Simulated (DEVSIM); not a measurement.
Structure: Schottky contact on n-type GaP, at 300 K.

```csv
layer (left to right),material,thickness (μm),Nd (cm⁻³),τn (s),τp (s)
1,GaP,4.90,9.6e15,1.4e-7,1.4e-7
2,GaP,43.0,9e17,1.4e-7,1.4e-7
```

Left contact: Schottky, work function 4.69 eV, emission velocity 8.5e6 cm/s. Right contact: ohmic. Voltage is applied to the left contact. Recombination: SRH at mid-gap, radiative. Mobility is constant in doping.

This is a model device: material constants are rounded textbook-type values typed into the input, and sizes, dopings and lifetimes were drawn at random. Values at 300 K.

| parameter | GaP |
|---|---|
| gap (eV) | 2.26 |
| affinity (eV) | 3.8 |
| permittivity | 11.1 |
| Nc (cm⁻³) | 1.8e19 |
| Nv (cm⁻³) | 1.9e19 |
| μn (cm²/Vs) | 250 |
| μp (cm²/Vs) | 150 |
| B (cm³/s) | 1e-13 |

DEVSIM, 1D drift-diffusion, Boltzmann statistics, complete ionisation; no tunnelling, impact ionisation, image-force lowering or self-heating. Metal contacts follow the ideal Schottky-Mott rule: no Fermi-level pinning, no interface dipoles.

The metal work function was swept, all else fixed.

```csv
metal work function (eV),potential step across the device at zero bias (V),dark forward voltage at 100 A/cm² (V),dark forward voltage at 1 A/cm² (V)
4.54,0.663,0.592,0.326
4.59,0.713,0.642,0.376
4.64,0.763,0.692,0.426
4.69,0.813,0.742,0.476
4.74,0.863,0.792,0.526
4.79,0.913,0.842,0.576
4.84,0.963,0.892,0.626
4.89,1.013,0.942,0.676
```

From the first row to the last the potential step across the device at zero bias goes from 0.663 to 1.013. From the first row to the last the dark forward voltage at 100 A/cm² goes from 0.592 to 0.942.
